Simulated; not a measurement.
**FeB4, pressure series**

Base system: FeB4 (space group Pnnm, No. 58; a = 4.465 Å, b = 5.261 Å, c = 2.989 Å; non-magnetic).

Cell and atoms are relaxed at each pressure.

The values are results of PBEsol (PAW; 420 eV plane waves; no SOC), not measurements.

Two rows of this table had their results exchanged by mistake.

| pressure | volume per atom (Å³) | shortest distance (Å) | band gap |
|---|---|---|---|
| pressure −2 GPa | 7.07 | 1.701 | zero |
| pressure −1 GPa | 7.05 | 1.700 | zero |
| pressure 0.3 GPa | 6.79 | 1.687 | zero |
| pressure 0.7 GPa | 7.00 | 1.698 | zero |
| pressure 1.5 GPa | 6.98 | 1.697 | zero |
| pressure 3 GPa | 6.95 | 1.695 | zero |
| pressure 5 GPa | 6.90 | 1.693 | zero |
| pressure 7.5 GPa | 6.85 | 1.690 | zero |
| pressure 10 GPa | 7.01 | 1.698 | zero |

Problem. Which two?

Solution. The rows for pressure 0.3 GPa and pressure 10 GPa: the volume has to fall steadily with pressure, so 7.01 Å³ belongs to pressure 0.3 GPa and 6.79 Å³ to pressure 10 GPa.

The k-mesh was thinned below the usual density for a cell of low symmetry. Load acts through the strain it causes; cell and atoms are relaxed under it. No phonon test of stability was made. Competing high-pressure phases were not computed. Seeded moments were not kept for the base. The final runs are not spin-polarised.
